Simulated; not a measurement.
A structure of fluorite (1 1 1) on silicon (1 1 1) (film strained to the substrate, faces as cut) off equilibrium:

```
CELL_PARAMETERS angstrom
      3.86787     0.00000    -0.00603
      1.93394     3.34968    -0.01418
      1.23651     0.45570    32.25042
ATOMIC_POSITIONS crystal
  Si 0.14263 0.89889 0.08718
  Si 0.81512 0.56776 0.06447
  Si 0.45074 0.22389 0.18446
  Si 0.12368 0.89286 0.16013
  Si 0.75922 0.54751 0.28194
  Si 0.43209 0.21670 0.25765
  Si 0.06775 0.86997 0.37945
  Si 0.74065 0.53930 0.35513
  Si 0.37673 0.19220 0.47505
  Si 0.04916 0.86130 0.45239
  Ca 0.26482 0.87955 0.62184
  Ca 0.57287 0.20216 0.72068
  Ca 0.88107 0.52494 0.81989
  Ca 0.18900 0.84907 0.91875
  F  0.93793 0.54864 0.59670
  F  0.59177 0.21004 0.64707
  F  0.24607 0.87156 0.69514
  F  0.89995 0.53288 0.74532
  F  0.55397 0.19419 0.79532
  F  0.20787 0.85576 0.84547
  F  0.86222 0.51776 0.89350
  F  0.51598 0.17948 0.94392
```

Level of theory: PBE (plane waves to 420 eV, PAW). No spin–orbit coupling; the runs are not spin-polarised. Its k-point mesh 7×7×1, Fermi–Dirac width 0.05 eV.

### Question
What forces act on the atoms (eV/Å, in the order given), and what is the pressure?

### Answer
```
atom      Fx      Fy      Fz
----  ------  ------  ------
Si1   -0.001  -0.006  -0.626
Si2    0.001   0.005   0.375
Si3   -0.002  -0.009  -0.156
Si4    0.003   0.010   0.291
Si5    0.000  -0.002  -0.078
Si6   -0.001  -0.001   0.077
Si7    0.002   0.005  -0.293
Si8   -0.003  -0.004   0.154
Si9    0.006   0.001  -0.368
Si10  -0.004  -0.003   0.624
Ca11   0.001  -0.001   0.023
Ca12   0.001   0.000  -0.082
Ca13   0.001   0.002   0.101
Ca14  -0.003  -0.007  -0.028
F15   -0.001   0.002  -0.063
F16   -0.001   0.000  -0.023
F17    0.001   0.000   0.088
F18    0.001   0.000   0.049
F19    0.000   0.001  -0.064
F20    0.000   0.001  -0.093
F21    0.001   0.003   0.028
F22    0.000   0.001   0.064
```

Pressure: -0.24 GPa.
